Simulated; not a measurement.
## SnS2: response to strain

Consider SnS$_{2}$ in the CdI2 type structure (space group P-3m1, No. 164; layered, stacked along the Cartesian z axis).

```yaml
crystal:
  lattice:
    - [3.66087, 0.00000, 0.00000]
    - [-1.83044, 3.17041, 0.00000]
    - [0.00000, 0.00000, 5.96417]
  atoms:
    - { symbol: Sn, position: [0.00000, 0.00000, 0.00000] }
    - { symbol: S, position: [0.33333, 0.66667, 0.24555] }
    - { symbol: S, position: [0.66667, 0.33333, 0.75445] }
```

Cartesian axes are those of the cell as printed.

Strains are applied to the cell and any free atomic positions relax; under biaxial strain the out-of-plane vector relaxes too.

All numbers come from DFT with r2SCAN+rVV10, PAW potentials and a 500 eV plane-wave cutoff, no spin-orbit coupling.

Notes on the quantities. energy relative to the base: free energy F; pressure: mean of the normal stresses, compression positive.

| case | band gap | energy relative to the base | pressure | smallest direct gap |
|---|---|---|---|---|
| base | 1.76 eV | 0 meV/atom | 0.00 GPa | 2.23 eV |
| biaxial strain −2.00 %, plane normal [001], relaxed out of plane | 1.80 eV | – | 2.36 GPa | 2.24 eV |
| biaxial strain −1.95 %, plane normal [001], relaxed out of plane | 1.80 eV | – | 2.29 GPa | 2.24 eV |
| isotropic strain −1.71 % | 1.77 eV | +9.3 meV/atom | 2.70 GPa | 2.28 eV |
| uniaxial strain ε_xx = −5.64 % | 1.41 eV | +36 meV/atom | 4.12 GPa | 2.25 eV |
| uniaxial strain ε_xx = +4.16 % | 1.42 eV | +15 meV/atom | -2.21 GPa | 1.89 eV |
| uniaxial strain ε_yy = −3.01 % | 1.64 eV | +9.4 meV/atom | 2.02 GPa | 2.23 eV |
| uniaxial strain ε_zz = −4.68 % | 1.48 eV | +5.6 meV/atom | 1.14 GPa | 2.06 eV |
| uniaxial strain ε_zz = +1.34 % | 1.81 eV | +0.3 meV/atom | -0.20 GPa | 2.21 eV |
| tensor shear ε_xy = +0.94 % | … | … | 0.01 GPa | 2.21 eV |

Problem. Complete the table.

Solution. 
- tensor shear ε_xy = +0.94 %, band gap: 1.67 eV
- tensor shear ε_xy = +0.94 %, energy relative to the base: +1.3 meV/atom

Stability against distortions was not tested.
